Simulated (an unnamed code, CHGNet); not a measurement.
## Ladder of methods for the enthalpy of formation of fluorite CoSi2

Reference value: -0.362 eV/atom (measured, 298 K, copied from a table, unchecked, no zero-point or thermal correction; as tabulated in Wang et al. (2021), doi:10.1038/s41598-021-94550-5).

| level (code) | value (eV/atom) |
|---|---|
| CHGNet 0.3.0 (CHGNet) | ? |
| LDA (unnamed code) | -0.621 |
| PBE (unnamed code) | -0.468 |
| PBEsol (unnamed code) | ? |
| PBE-D3(BJ) (unnamed code) | -0.568 |
| rVV10 (unnamed code) | -0.353 |
| r²SCAN (unnamed code) | ? |
| HSE06 (unnamed code) | -0.359 |
| PBE0 (unnamed code) | -0.329 |

Q: Complete the blanks.

A: 
- CHGNet 0.3.0 (CHGNet), value (eV/atom): -0.543
- PBEsol (unnamed code), value (eV/atom): -0.582
- r²SCAN (unnamed code), value (eV/atom): -0.411

Differences against the reference: CHGNet 0.3.0 -0.181 eV/atom, LDA -0.259 eV/atom, PBE -0.106 eV/atom, PBEsol -0.220 eV/atom, PBE-D3(BJ) -0.206 eV/atom, rVV10 +0.009 eV/atom, r²SCAN -0.049 eV/atom, HSE06 +0.003 eV/atom, PBE0 +0.033 eV/atom.

Nearest, and too close to rank with a margin of 0.050 eV/atom (twice that across the reference) picked here for doubts on the reference and the settings, and for temperature and zero-point motion: HSE06 (+0.003 eV/atom), rVV10 (+0.009 eV/atom), PBE0 (+0.033 eV/atom), r²SCAN (-0.049 eV/atom). LDA (-0.259 eV/atom) misses by most. Within 0.1 eV/atom: rVV10, r²SCAN, HSE06, PBE0. Of the first-principles levels, DFT without exact exchange (rVV10, r²SCAN) would do here.

The measured value isn't corrected to a static lattice, so vibrations enter the comparison.  CHGNet 0.3.0: the energies of CHGNet 0.3.0 hold corrections fitted to measured formation enthalpies. HSE06: hybrids on metals are sensitive to the k mesh and can open a false gap. PBE0: CoSi2 was run without spin polarisation. The ferromagnetic hcp Co it is set against relaxed to a cell oddly stretched along c (a = 2.483 Å, c = 4.425 Å) with 2.21 μB per atom, which may not be the ground state, so the closeness of the PBE0 value to the measured one may be chance. Each level is taken at its own relaxed cells, except that hcp Co under HSE06 is a single point at a cell not relaxed with HSE06. The unnamed code's density-functional and Hartree–Fock values are scalar-relativistic unless marked +SOC, with PAW data made under PBE.

Machine-learned potentials (CHGNet 0.3.0) are trained on DFT data, which may include these solids.

Differences are worked out from the printed values.
